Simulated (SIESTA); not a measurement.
## A short convergence ladder for Te (R-3m, 1 atom in the cell)

```
CELL_PARAMETERS angstrom
      2.31282     1.33531     1.69603
     -2.31282     1.33531     1.69603
      0.00000    -2.67062     1.69603
ATOMIC_POSITIONS crystal
  Te 0.50000 0.50000 0.50000
```

Base method: LDA PW92, numerical atomic orbitals DZP, PseudoDojo LDA standard norm-conserving potentials (rewritten from UPF to PSML) in SIESTA 5.4.2.

Base settings: XC.functional = LDA; XC.authors = PW92; potentials = PseudoDojo LDA standard; PAO.BasisSize = DZP; PAO.EnergyShift = 0.01 Ry; MeshCutoff = 300 Ry; kgrid.MonkhorstPack = 10 10 10; OccupationFunction = MP; OccupationMPOrder = 0; ElectronicTemperature = 1160.45 K.

Core times come from one kind of shared machine, to one figure; runs under 30 s give none.

**The size of a vacancy's supercell**

On Te (R-3m, 2 atoms in the cell), and larger cells. This rhombohedral structure is not tellurium's ambient phase, which is built of helical chains, so the vacancy energies are not those of ordinary tellurium.

Steps: 2 x 1 x 1 supercell, one Te atom taken out, nothing relaxed; 2 x 2 x 1 supercell, one Te atom taken out, nothing relaxed; and so on, with the mesh thinned in proportion.

Only quantities that move along the ladder and can be compared are tabulated.

| atoms | unrelaxed vacancy energy (eV) | core time / last (rough) |
|---|---|---|
| 2 | 0.697 | – |
| 4 | 1.133 | – |
| 8 | 1.520 | 0.3 |
| 12 | 1.361 | 0.7 |
| 18 | 1.425 | 1 |

Smallest size that holds the unrelaxed vacancy energy within 0.05 eV: not settled: the last two steps still differ by 0.064 eV, over half the tolerance, so the ladder does not show it.

On the base run: the starting cell comes from a database of computed structures (which also holds hypothetical and non-ambient phases and stackings), without a prior relaxation at this level. Its lattice was rescaled by up to half a per cent. Values carry the incompleteness of an atom-centred basis.
